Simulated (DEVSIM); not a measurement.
System: Ru/Ta2O5/p-Ge capacitor, at 300 K.

| layer (left to right) | material | thickness (nm) | Na (cm⁻³) |
|---|---|---|---|
| 1 | Ta2O5 | 2.10 | - |
| 2 | Ge | 370 | 2.6e18 |

Metal gate on the left, work function 4.7 eV. Fixed charge at the semiconductor interface 2.8e10 cm⁻² (in units of +e); no interface traps.

The device is made up for the run: typed textbook-type constants, with dimensions and the other settings drawn at random. Values at 300 K.

| parameter | Ta2O5 | Ge |
|---|---|---|
| gap (eV) | 4.4 | 0.664 |
| affinity (eV) | 3.3 | 4 |
| permittivity | 24 | 16 |
| Nc (cm⁻³) | - | 1.04e19 |
| Nv (cm⁻³) | - | 6e18 |

Model (solved in DEVSIM): 1D Poisson equation in equilibrium, Boltzmann statistics, complete ionisation; no quantum confinement or tunnelling. Metal contacts follow the ideal Schottky-Mott rule: no Fermi-level pinning, no interface dipoles.

The Ta2O5 thickness was swept, all else fixed.

```
Ta2O5 thickness (μm)  threshold voltage (band bending 2φF) (V)  capacitance of the dielectric stack (μF/cm²)  minimum of the low-frequency capacitance (μF/cm²)
--------------------  ----------------------------------------  --------------------------------------------  -------------------------------------------------
0.00084                                                   0.70                                          25.3                                              0.775
0.0012                                                    0.71                                          17.7                                              0.767
0.0015                                                    0.72                                          14.2                                              0.762
0.0018                                                    0.74                                          11.8                                              0.752
0.0021                                                    0.75                                          10.1                                              0.741
0.0025                                                    0.76                                          8.50                                              0.731
```

From the first row to the last the threshold voltage (band bending 2φF) goes from 0.70 to 0.76. From the first row to the last the capacitance of the dielectric stack goes from 25.3 to 8.50.
